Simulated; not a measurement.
The reference is Au in the fcc (Cu type) structure (space group Fm-3m, No. 225; a = 4.1579 Å; relaxed with 0.1 eV smearing). Axes: x, y, z lie along the cube axes.

Computed with PBE/PAW, no SOC.

For the base:

* **Pressure**: 0.0 GPa
* **Volume per atom**: 17.97 Å³

Modification: tensile biaxial strain of 1.25 % in the plane normal to [111], as in epitaxy on a mismatched substrate; the out-of-plane cell vector and the atoms relax.

Q: How does this affect the energy relative to the base, pressure and volume per atom?

A: The energy increases by 1.6 meV/atom; the pressure (mean of the normal stresses, compression positive) goes from zero to -0.8 GPa; the volume per atom rises by 0.12 Å³ (17.97 Å³ → 18.09 Å³).

No phonon test of stability was made.
